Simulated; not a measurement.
Si on the 1x1 (110) surface of zinc-blende InP (cut with top plane In + P), one in a 2x1 cell, energies for each (50.2 Å²). Energies are against bulk silicon, per atom (not a free atom), without zero-point or thermal terms; each row is named by its start.

Host crystal: zinc-blende InP, with a band gap (PBE, scalar-relativistic without spin-orbit coupling).

These are PBE (plane waves to 420 eV, PAW) values and carry that method's errors.

Set-up: 21 atoms, 8.9 Å thick at the start under the adsorbate (thin: gaps and levels are the slab's own); mesh 3x4x1; 0.01 eV smearing; dipole correction on; 8 atoms held, the rest relaxed; each run with such symmetry as its start has; spin-polarised, no spin-orbit, no U, no dispersion correction.

A negative adsorption energy means that the adsorbate is more stable on the surface than in its reference. Starts that drift may end in the same place. Heights count from the host atoms within 0.3 Å of the top one. Moments of ungapped slabs depend on the mesh.

```csv
starting site,E_ads (eV),height (Å),nearest host atom (Å),bonded to,change of the vacuum step (eV),lateral drift (Å),moment (μB)
top P,1.69,0.40,P 2.28,2 In + P,-0.37,2.4,0.0
top In (the adsorbate rearranged the host),1.39,1.18,P 2.34,In + 2 P,-0.33,2.5,0.7
hollow In-In-P-P,1.69,0.41,P 2.28,2 In + P,-0.37,0.4,0.0
hollow beside P,1.83,0.97,P 2.24,2 In + P,-0.09,0.6,0.0
bridge In-P (span 5.2 Å),1.68,0.39,P 2.28,2 In + P,-0.35,1.3,0.0
```
